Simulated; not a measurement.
# By hand: energy of one form of TaNO over another

This concerns the energy of one form of TaNO over another. The value is E(A) − E(B), in meV per atom.

A: TaNO (P2₁), 12 atoms in the cell; this is a structure built by hand that this text hasn't matched to a measured one.
```xyz
12
Lattice="4.9139 0.0000 0.0444 0.0000 5.0069 0.0000 0.0463 0.0000 5.1793" Properties=species:S:1:pos:R:3 pbc="T T T"
Ta     1.3698     1.2741     0.2641
Ta     3.5903     3.7776     4.9595
Ta     1.3005     3.7320     2.4450
Ta     3.6597     1.2285     2.7786
N      0.3801     1.8973     1.8976
N      4.5800     4.4007     3.3260
O      0.3534     4.3210     0.6552
O      4.6067     1.8176     4.5684
N      2.3010     2.4672     3.8363
N      2.6591     4.9707     1.3873
O      2.2145     4.9641     4.0083
O      2.7457     2.4607     1.2153
```

B: TaNO (P2₁/c), 12 atoms in the cell.
```
CELL_PARAMETERS angstrom
      5.00430     0.00000    -0.00692
      0.00000     5.06212     0.00000
     -0.87417     0.00000     5.14819
ATOMIC_POSITIONS crystal
  Ta 0.29359 0.45409 0.71617
  Ta 0.70641 0.54591 0.28383
  Ta 0.70641 0.95409 0.78383
  Ta 0.29359 0.04591 0.21617
  N  0.44371 0.74405 0.97891
  N  0.55629 0.25595 0.02109
  N  0.55629 0.24405 0.52109
  N  0.44371 0.75595 0.47891
  O  0.06217 0.32512 0.34756
  O  0.93783 0.67488 0.65244
  O  0.93783 0.82512 0.15244
  O  0.06217 0.17488 0.84756
```

Method: PAW, neutral cells at 0 K with nuclei at rest, on structures from PBE. The program runs with its default PAW set. Other levels take these structures, unless marked own geometry. A dispersion term (D3(BJ), or D4 for r2SCAN) was computed beside these levels and is taken off wherever the name lacks it. The runs are scalar-relativistic, without spin-orbit coupling. No phonons were computed, so the higher form may be unstable once its symmetry is let go.

Total energies of the cells in eV, at zero smearing width. They compare only within one column; the weights balance every element.

```tsv
cell	atoms	weight	PBE	r2SCAN (own geometry)
A: TaNO (P2₁)	12	+1	-43545.96507	-43604.75150
B: TaNO (P2₁/c)	12	−1	-43547.82514	-43606.60951
```

PBE: (-43545.96507) − (-43547.82514) = 1.860 eV; dividing by 12 atoms gives 155 meV/atom.

r2SCAN (own geometry): (-43604.75150) − (-43606.60951) = 1.858 eV; dividing by 12 atoms gives 155 meV/atom.

What follows from the PBE value: Against the thermal energy at 300 K, k_BT = 25.9 meV, the difference of 155.0 meV per atom is 6.0 k_BT. To turn the order at 1000 K, where k_BT = 86.2 meV, the higher one would need 1.8 k_B per atom more entropy.
